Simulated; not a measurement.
System: antifluorite Li2Te. Method: r²SCAN (plane waves, PAW).

Run with plane-wave cutoff 560 eV, 10×10×10 k mesh, Fermi–Dirac smearing 0.01 eV, scalar-relativistic PAW data made under PBE.

Energies at three volumes about the minimum:

```tsv
V (Å³/atom)	E − E_lowest (meV/atom)
22.553	0.80
23.014	0.00
23.474	0.74
```

Task: Fit a parabola by hand: where is the minimum, what lattice constant follows, and what is the bulk modulus?

Result: Slopes: (0.00 − 0.80)/(23.014 − 22.553) = -1.735 and (0.74 − 0.00)/(23.474 − 23.014) = 1.609 meV/Å³. Curvature E″ = 2 × (1.609 − (-1.735))/(23.474 − 22.553) = 7.262 meV/Å⁶. From the middle of the first interval, the slope vanishes at V0 = 22.7835 − (-1.735)/7.262 = 23.022 Å³/atom. B = V0 E″ = 23.022 × 7.262 meV/Å³ × 0.1602 GPa per meV/Å³ = 26.8 GPa. With 12 atoms in the cube, a = (12 × 23.022)^(1/3) = 6.513 Å. The full Birch–Murnaghan fit to all volumes gives V0 = 23.014 Å³/atom and B0 = 26.8 GPa.

Measured, for comparison: lattice constant a 6.517 Å (temperature not stated, no zero-point or thermal correction; as tabulated in Syrotyuk et al. (2015), arXiv:1510.06546).
